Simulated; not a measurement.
The reference is MoS2 (space group P6_3/mmc, No. 194; a = 3.109 Å, c = 11.709 Å; layered, stacked along the Cartesian z axis). Axes: x lies along a and z along c of the hexagonal cell.

Computed with PBEsol-D3(BJ) (PAW; 420 eV plane waves; without spin-orbit coupling).

Strains are applied to the cell and any free atomic positions relax.

One change was made to it. Results:

```tsv
quantity	base	after
valence-band top at Γ (three highest levels, from the VBM)	0.00, -0.96, -1.60 eV	0.00, -0.85, -1.69 eV
band gap	0.52 eV	0.40 eV
```

Problem. What was done to the base?
(A) uniaxial strain ε_zz = −1.80 %
(B) uniaxial strain ε_zz = −1.20 %
(C) uniaxial strain ε_zz = −0.60 %
(D) uniaxial strain ε_zz = −2.40 %

Solution. A, uniaxial strain ε_zz = −1.80 %. For comparison, the band gap in the other runs: uniaxial strain ε_zz = −0.60 % gives 0.48 eV; uniaxial strain ε_zz = −1.20 % gives 0.44 eV; uniaxial strain ε_zz = −2.40 % gives 0.36 eV.

No phonon test of stability was made.
